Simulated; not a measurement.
Starting structure for C on the 1x1 (111) surface of fcc Ag, one in a 2x2 cell, started at the site 'hollow Ag-Ag-Ag over Ag at depth 4.7 Å'.

```yaml
crystal:
  lattice:
    - [5.86677, 0.00000, 0.00000]
    - [-2.93338, 5.08077, 0.00000]
    - [0.00000, 0.00000, 26.50000]
  atoms:
    - { symbol: Ag, position: [0.16667, 0.33333, 0.36572] }
    - { symbol: Ag, position: [0.16667, 0.83333, 0.36572] }
    - { symbol: Ag, position: [0.66667, 0.33333, 0.36572] }
    - { symbol: Ag, position: [0.66667, 0.83333, 0.36572] }
    - { symbol: Ag, position: [0.33333, 0.16667, 0.45551] }
    - { symbol: Ag, position: [0.33333, 0.66667, 0.45551] }
    - { symbol: Ag, position: [0.83333, 0.16667, 0.45551] }
    - { symbol: Ag, position: [0.83333, 0.66667, 0.45551] }
    - { symbol: Ag, position: [0.00000, 0.00000, 0.54449] }
    - { symbol: Ag, position: [0.00000, 0.50000, 0.54449] }
    - { symbol: Ag, position: [0.50000, 0.00000, 0.54449] }
    - { symbol: Ag, position: [0.50000, 0.50000, 0.54449] }
    - { symbol: Ag, position: [0.16667, 0.33333, 0.63428] }
    - { symbol: Ag, position: [0.16667, 0.83333, 0.63428] }
    - { symbol: Ag, position: [0.66667, 0.33333, 0.63428] }
    - { symbol: Ag, position: [0.66667, 0.83333, 0.63428] }
    - { symbol: C, position: [0.33333, 0.16667, 0.69164] }
```

Level of theory: PBE (plane waves to 420 eV, PAW).

Model: 17-atom slab, 7.1 Å thick at the start under the adsorbate (thin: gaps and levels are the slab's own), 6x6x1 mesh, Fermi-Dirac 0.1 eV, dipole correction, 8 atoms held, the rest relaxed; symmetry of the start imposed; spin-polarised, no spin-orbit, no U, no dispersion correction. Held atoms (counted from 1): 1, 2, 3, 4, 5, 6, 7, 8.

Task: Which atoms move most when this structure relaxes, how far, and what energy is gained?

Result: the energy falls by 0.52 eV. The run ends with a moment of 0.0 μB a cell. At the end it is bonded to 3 Ag. In PBE it is, or lies within 0.03 eV of, the lowest of the starts that converged. Moves over a fifth of the largest (Å, atoms counted from 1):

```tsv
atom	Δx	Δy	Δz
C17	0.00	0.00	-0.44
```

Path of the relaxation:

```
step  E − E_final (eV)  largest force component (eV/Å)
----  ----------------  ------------------------------
1                0.520                           2.161
2                0.153                           1.356
3                0.015                           0.430
4                0.002                           0.122
5                0.000                           0.012
6                0.000                           0.012
```
